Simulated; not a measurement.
A (0001) superlattice of 6 layers of ZnSe and 6 of CdSe (both in the wurtzite type), in-plane lattice that of CdSe; the cell holds Zn6Se12Cd6 (ZnSe held in this type, which need not be the stable form). The layers are 19.1 Å (ZnSe) and 21.5 Å (CdSe) thick, and the averaged potential energy of an electron has a slope of -1.6 MV/cm × e in ZnSe.

Computed with PBE (plane waves to 420 eV, PAW). No spin–orbit coupling. Its k-point mesh 6×6×1, Fermi–Dirac width 0.01 eV.

Task: What slope does periodicity ask of CdSe, and what drop builds up across ZnSe?

Result: The potential must return over a period, so the slope in CdSe is −(-1.6) × 19.1 / 21.5 = +1.4 MV/cm × e if the steps at the two interfaces cancel; the supercell shows +1.5. The drop across ZnSe is 0.30 eV.
